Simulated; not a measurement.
Where the default PAW files enter, the runs use the earlier of the program's two default sets.

Given:

```xyz
6
Lattice="3.5580 0.0000 0.0000 0.0000 3.5580 0.0000 0.0000 0.0000 5.1719" Properties=species:S:1:pos:R:3 pbc="T T T"
Hf     1.7790     1.7790     2.5859
Hf     0.0000     0.0000     0.0000
O      0.0000     1.7790     3.6059
O      0.0000     1.7790     1.0199
O      1.7790     0.0000     4.1519
O      1.7790     0.0000     1.5660
```

Space group of this cell: P4_2/nmc. The cell is taken as given; by r2SCAN its mean pressure is 4.2 GPa.

These are r2SCAN (plane waves, PAW) values and carry that method's errors.

The current runs along the normal of the first two printed vectors; no spin-orbit coupling. Scaled by the factor s: both lengths across the current (ions clamped). The meshes follow the cell: 10×10×6 and 10×10 across at s = 0.98, 8×8×6 and 8×8 across at s = 1.00, 8×8×6 and 8×8 across at s = 1.02.

| s | mean pressure (GPa) | slowest mid-gap decay constant κ (1/Å) |
|---|---|---|
| 0.98 | 16.9 | ? |
| 1.00 | 4.2 | 0.378 |
| 1.02 | -6.4 | 0.365 |

### Question
Take the slope of the slowest mid-gap decay constant κ against ln s from the two given rows, extrapolate to s = 0.98, and say what the run there gives.

### Answer
Slope = (0.365 − 0.378) / ln 1.02 = -0.656 1/Å. The line gives 0.378 + (-0.656) × ln 0.98 = 0.391 1/Å. The run gives 0.393 1/Å, which agrees with the line: the difference of 0.002 1/Å is no larger than what the rounding of the tabulated values allows, and the k-mesh also changes at s = 0.98, so it shows no curvature.
